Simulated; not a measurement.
System: cubic perovskite PbTiO₃ (cubic high-temperature phase). Method: r²SCAN+rVV10 (plane waves, PAW).

Numerical settings: plane-wave cutoff 560 eV, 8×8×8 k mesh, Fermi–Dirac smearing 0.01 eV, no spin polarisation, scalar-relativistic PAW data made under PBE.

Properties against volume:

```
V (Å³/atom)  P (GPa)  direct gap at Γ (eV)  smallest gap on the k mesh (eV)
-----------  -------  --------------------  -------------------------------
11.359         14.03                 3.190                            1.800
11.601          8.84                 3.146                            1.839
11.842          4.18                 3.101                            1.872
12.084          0.00                 3.054                            1.900
12.326         -3.75                 3.007                            1.924
12.567         -7.11                 2.959                            1.944
12.809        -10.13                 2.911                            1.960
```

The fundamental gap (1.90 eV at the equilibrium volume, with added k points) lies elsewhere than Γ–Γ.

Note: the relaxation could not lower the start's symmetry, so the cell can be a saddle point above a distorted one.

Spin–orbit coupling is not included; with these elements it can move the gap by several tenths of an eV or more.
